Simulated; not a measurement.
We look at the formation energy of the neutral Re_Mo in MoS2 (P6₃/mmc). Reaction: Re (hcp) + 50 MoS2 (P6₃/mmc) → cell A + Mo (bcc).

Cell A: a supercell of 150 sites of MoS2 (P6₃/mmc) with Re on a Mo site (6 S at 2.38 Å); an odd number of electrons; spin state with PBE: no moments (the odd electron is shared evenly between the two spin channels, whereas an isolated neutral Re donor would hold one unpaired electron), k-point mesh 1×1×2.
```
CELL_PARAMETERS angstrom
     15.74709     0.00000     0.00000
     -7.87354    13.63738     0.00000
      0.00000     0.00000    12.08769
ATOMIC_POSITIONS crystal
  S  0.13338 0.06653 0.12035
  Mo 0.06701 0.13345 0.25000
  S  0.13338 0.06653 0.37965
  S  0.06666 0.13335 0.62057
  Mo 0.13333 0.06660 0.75000
  S  0.06666 0.13335 0.87943
  S  0.13372 0.26694 0.12050
  Mo 0.06686 0.33343 0.25000
  S  0.13372 0.26694 0.37950
  S  0.06662 0.33331 0.62050
  Mo 0.13333 0.26671 0.75000
  S  0.06662 0.33331 0.87950
  S  0.13372 0.46678 0.12050
  Mo 0.06701 0.53356 0.25000
  S  0.13372 0.46678 0.37950
  S  0.06666 0.53331 0.62057
  Mo 0.13333 0.46662 0.75000
  S  0.06666 0.53331 0.87943
  S  0.13338 0.66685 0.12035
  Mo 0.06678 0.73357 0.25000
  S  0.13338 0.66685 0.37965
  S  0.06670 0.73340 0.62042
  Mo 0.13333 0.66673 0.75000
  S  0.06670 0.73340 0.87958
  S  0.13333 0.86667 0.12010
  Mo 0.06678 0.93322 0.25000
  S  0.13333 0.86667 0.37990
  S  0.06670 0.93330 0.62042
  Mo 0.13333 0.86667 0.75000
  S  0.06670 0.93330 0.87958
  S  0.33315 0.06653 0.12035
  Mo 0.26661 0.13321 0.25000
  S  0.33315 0.06653 0.37965
  S  0.26668 0.13335 0.62052
  Mo 0.33327 0.06660 0.75000
  S  0.26668 0.13335 0.87948
  S  0.33321 0.26641 0.12018
  Mo 0.26736 0.33361 0.25000
  S  0.33321 0.26641 0.37982
  S  0.26670 0.33342 0.62047
  Mo 0.33339 0.26677 0.75000
  S  0.26670 0.33342 0.87953
  S  0.33472 0.46736 0.12076
  Mo 0.26736 0.53375 0.25000
  S  0.33472 0.46736 0.37924
  S  0.26670 0.53328 0.62047
  Mo 0.33354 0.46677 0.75000
  S  0.26670 0.53328 0.87953
  S  0.33321 0.66679 0.12018
  Mo 0.26661 0.73339 0.25000
  S  0.33321 0.66679 0.37982
  S  0.26668 0.73332 0.62052
  Mo 0.33339 0.66661 0.75000
  S  0.26668 0.73332 0.87948
  S  0.33315 0.86662 0.12035
  Mo 0.26643 0.93322 0.25000
  S  0.33315 0.86662 0.37965
  S  0.26660 0.93330 0.62042
  Mo 0.33327 0.86667 0.75000
  S  0.26660 0.93330 0.87958
  S  0.53315 0.06658 0.12060
  Mo 0.46644 0.13345 0.25000
  S  0.53315 0.06658 0.37940
  S  0.46669 0.13335 0.62057
  Mo 0.53347 0.06674 0.75000
  S  0.46669 0.13335 0.87943
  S  0.53322 0.26694 0.12050
  Mo 0.46625 0.33361 0.25000
  S  0.53322 0.26694 0.37950
  S  0.46672 0.33342 0.62047
  Mo 0.53338 0.26671 0.75000
  S  0.46672 0.33342 0.87953
  S  0.53264 0.46736 0.12076
  Re 0.46667 0.53333 0.25000
  S  0.53264 0.46736 0.37924
  S  0.46667 0.53333 0.62026
  Mo 0.53323 0.46677 0.75000
  S  0.46667 0.53333 0.87974
  S  0.53264 0.66528 0.12076
  Mo 0.46625 0.73264 0.25000
  S  0.53264 0.66528 0.37924
  S  0.46672 0.73330 0.62047
  Mo 0.53323 0.66646 0.75000
  S  0.46672 0.73330 0.87953
  S  0.53322 0.86628 0.12050
  Mo 0.46644 0.93299 0.25000
  S  0.53322 0.86628 0.37950
  S  0.46669 0.93334 0.62057
  Mo 0.53338 0.86667 0.75000
  S  0.46669 0.93334 0.87943
  S  0.73333 0.06666 0.12041
  Mo 0.66663 0.13331 0.25000
  S  0.73333 0.06666 0.37959
  S  0.66675 0.13338 0.62034
  Mo 0.73339 0.06679 0.75000
  S  0.66675 0.13338 0.87966
  S  0.73333 0.26667 0.12041
  Mo 0.66657 0.33343 0.25000
  S  0.73333 0.26667 0.37959
  S  0.66669 0.33331 0.62050
  Mo 0.73339 0.26661 0.75000
  S  0.66669 0.33331 0.87950
  S  0.73306 0.46678 0.12050
  Mo 0.66639 0.53375 0.25000
  S  0.73306 0.46678 0.37950
  S  0.66658 0.53328 0.62047
  Mo 0.73329 0.46662 0.75000
  S  0.66658 0.53328 0.87953
  S  0.73359 0.66679 0.12018
  Mo 0.66639 0.73264 0.25000
  S  0.73359 0.66679 0.37982
  S  0.66658 0.73330 0.62047
  Mo 0.73323 0.66661 0.75000
  S  0.66658 0.73330 0.87953
  S  0.73306 0.86628 0.12050
  Mo 0.66657 0.93314 0.25000
  S  0.73306 0.86628 0.37950
  S  0.66669 0.93338 0.62050
  Mo 0.73329 0.86667 0.75000
  S  0.66669 0.93338 0.87950
  S  0.93342 0.06658 0.12060
  Mo 0.86669 0.13331 0.25000
  S  0.93342 0.06658 0.37940
  S  0.86662 0.13338 0.62034
  Mo 0.93326 0.06674 0.75000
  S  0.86662 0.13338 0.87966
  S  0.93334 0.26667 0.12041
  Mo 0.86669 0.33337 0.25000
  S  0.93334 0.26667 0.37959
  S  0.86662 0.33325 0.62034
  Mo 0.93321 0.26661 0.75000
  S  0.86662 0.33325 0.87966
  S  0.93342 0.46685 0.12060
  Mo 0.86655 0.53356 0.25000
  S  0.93342 0.46685 0.37940
  S  0.86665 0.53331 0.62057
  Mo 0.93326 0.46653 0.75000
  S  0.86665 0.53331 0.87943
  S  0.93347 0.66685 0.12035
  Mo 0.86679 0.73339 0.25000
  S  0.93347 0.66685 0.37965
  S  0.86665 0.73332 0.62052
  Mo 0.93340 0.66673 0.75000
  S  0.86665 0.73332 0.87948
  S  0.93347 0.86662 0.12035
  Mo 0.86655 0.93299 0.25000
  S  0.93347 0.86662 0.37965
  S  0.86665 0.93334 0.62057
  Mo 0.93340 0.86667 0.75000
  S  0.86665 0.93334 0.87943
```

Reference: Mo (bcc, Im-3m), 1 atom in the cell; spin state with PBE: run without spin, k-point mesh 26×26×26 on the run's own vectors. Conventional cell: a = 3.131 Å, b = 3.131 Å, c = 3.131 Å, α = 90.00°, β = 90.00°, γ = 90.00°.

Reference: Re (hcp, P6₃/mmc), 2 atoms in the cell; spin state with PBE: run without spin, k-point mesh 24×24×14 on the run's own vectors. Conventional cell: a = b = 2.758 Å, c = 4.452 Å, α = β = 90.00°, γ = 120.00°.

Reference: MoS2 (P6₃/mmc), 150 atoms in the cell, the relaxed perfect crystal repeated, atoms not moved again; spin state with PBE: run without spin, k-point mesh 1×1×2 on the run's own vectors.

Plane-wave PAW calculations with the program, its default PAW set, cutoff 420 eV, 500 eV for r2SCAN. The structures are at rest with PBE+D3(BJ), within the held lattices; other levels are single points on them. Neutral cells; Fermi-Dirac smearing of at most 0.10 eV in the solids, energies taken to zero width. The lattices are those relaxed with PBE+D3(BJ), so at other levels the solids can be strained, which adds to the spread. Larger cells are relaxed from a start prepared with the learned potential CHGNet, on a coarser mesh till forces fall under 0.03 eV/Å, which some starts already meet. A dispersion term (D3(BJ), or D4 for r2SCAN) was computed beside these levels and is taken off wherever the name lacks it. Nuclei at rest; no vibrational terms. Cells are local rest points, mostly with their start's symmetry. Spin-orbit coupling is left out. No Hubbard U is applied. Values are for these cell sizes. Mesh and cell size may move defect energies by 0.1 eV or more. The value holds for the reservoirs listed; other chemical potentials shift it.

Q: What is the computed value (PBE)?

A: 1.75 eV, for Re (hcp) + 50 MoS2 (P6₃/mmc) → cell A + Mo (bcc).

Q: List the value at the remaining levels and say how far they part.

A: 
```tsv
Method	value (eV)	less PBE
r2SCAN	1.87	0.12
r2SCAN+D4	1.89	0.14
```

The levels shown span 0.14 eV, from PBE (1.75) to r2SCAN+D4 (1.89).
